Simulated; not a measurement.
## ZrSe2: element substitutions

Start from ZrSe$_{2}$ in the CdI2 type structure (space group P-3m1, No. 164; a = 3.735 Å, c = 6.032 Å).

Each row replaces one element on all its sites; cell and atoms are relaxed.

The values are results of PBE-D3(BJ), PAW, 420 eV (spin-orbit coupling left out), not measurements.

Candidates:
(a) Se → S
(b) Se → W
(c) Se → Mo
(d) Se → C

For the base:

```
Quantity       Value
--------  ----------
Density   5.68 g/cm³
```

Problem. Order them by density, highest first.

Solution. (b) Se → W (14.22 g/cm³), (c) Se → Mo (8.91 g/cm³), (d) Se → C (6.72 g/cm³), (a) Se → S (3.94 g/cm³)

Swap products start from the parent's structure and symmetry; they can be hypothetical, and stability was not tested. ZrC2 left the CdI2 type on relaxation and ended with flat carbon honeycomb layers between the Zr layers (AlB2 type, P6/mmm). ZrW2 and ZrMo2 kept P-3m1 but closed up into dense metallic packings; these cells are not the Laves phases known for both compounds. All runs were without spin polarisation. The program warned that a D3 coordination switch lies within reach, so dispersion energies are less smooth here.
